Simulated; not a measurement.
Relaxation of the outer planes of the (110) surface of zinc-blende GaAs in its 1x1 cell (cut with top plane As + Ga, bottom plane As + Ga), outermost plane spacing 2.03 Å in the ideal cut.

All values below come from PBE (plane waves to 420 eV, PAW).

Slab: 22 atoms, As11Ga11, 20.3 Å thick at the start; k 6x5x1, smearing 0.025 eV, dipole-corrected; all atoms relaxed; symmetry of the start imposed; no spin, no spin-orbit, no U.

```csv
plane,atoms,bulk spacing to the next (Å),relaxed spacing (Å),change (%),rumpling (Å)
1,As + Ga,2.031,1.888,-7.1,0.70 (As outermost)
2,As + Ga,2.031,2.064,1.6,0.10 (Ga outermost)
```
